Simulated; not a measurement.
Consider CdSe in the wurtzite structure (space group P6_3mc, No. 186).

```xyz
4
Lattice="4.3828 0.0000 0.0000 -2.1914 3.7956 0.0000 0.0000 0.0000 7.1544" Properties=species:S:1:pos:R:3 pbc="T T T"
Cd     0.0000     2.5304     0.0009
Cd     2.1914     1.2652     3.5781
Se     0.0000     2.5304     2.6891
Se     2.1914     1.2652     6.2663
```

Cartesian axes are those of the cell as printed.

All numbers come from PBE, no spin-orbit coupling.

Modification: a pure shear with ε_xz = ε_zx = 0.0133, atoms relaxed at fixed cell.

Problem. Predict the stress tensor and what it implies for the stiffness.

Solution. Stress of the strained cell less that of the base (GPa, compression positive):
```
  -0.02    0.00   -0.34
   0.00    0.00    0.00
  -0.34    0.00    0.00
```

Then −Δσ/γ with γ = 2ε = 0.0266 gives secant stiffness values (nonlinear terms included at this strain): C55 ≈ 13 GPa.

Whether these cells are dynamically stable was not tested.
